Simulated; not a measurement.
Partial pair distribution functions of a relaxed model of amorphous silicon (Si64), broadened by 0.06 Å; density 2.30 g/cm³. These are PBE, scalar-relativistic without spin-orbit coupling (plane waves to 420 eV, PAW) values and carry that method's errors.

It comes from a melt-quench run on a machine-learned potential (CHGNet), relaxed afterwards by DFT. The hot cell started wider than the set density and was brought back towards it in steps. It is the lowest in DFT energy of 2 quenches. It is a model cell: composition and starting density were chosen by hand, and all elements were melted together. No dispersion term was used. Its density started from a set value of 2.35 and ended at 2.30 g/cm³. The simulated quench (nominally 120 K/ps over its main leg) is rapid and tends to freeze in more defects than a deposited or slowly cooled glass has. A cell of this size samples the disorder only roughly. Volume and shape were free in the relaxation. On a 2×2×2 Γ-centred mesh force components of up to 0.26 eV/Å stay, since the relaxation ran on one k-point at (1/4, 1/4, 1/4).

| r (Å) | g Si-Si |
|---|---|
| 2.10 | 0.00 |
| 2.20 | 0.27 |
| 2.30 | 3.37 |
| 2.40 | 5.48 |
| 2.50 | 1.77 |
| 2.60 | 0.35 |
| 2.70 | 0.35 |
| 2.80 | 0.19 |
| 2.90 | 0.14 |
| 3.00 | 0.21 |
| 3.10 | 0.29 |
| 3.20 | 0.34 |
| 3.30 | 0.39 |
| 3.40 | 0.63 |
| 3.50 | 1.00 |
| 3.60 | 1.43 |
| 3.70 | 1.91 |
| 3.80 | 1.89 |
| 3.90 | 1.85 |
| 4.00 | 1.50 |
| 4.10 | 1.37 |
| 4.20 | 1.10 |
| 4.30 | 1.01 |
| 4.40 | 0.82 |
| 4.50 | 0.83 |
| 4.60 | 0.82 |
| 4.70 | 0.74 |
| 4.80 | 0.69 |
| 4.90 | 0.69 |
| 5.00 | 0.89 |
| 5.10 | 0.84 |
| 5.20 | 0.81 |
| 5.30 | 0.97 |

Within 2.72 Å each Si has 4.09 Si neighbours on average.
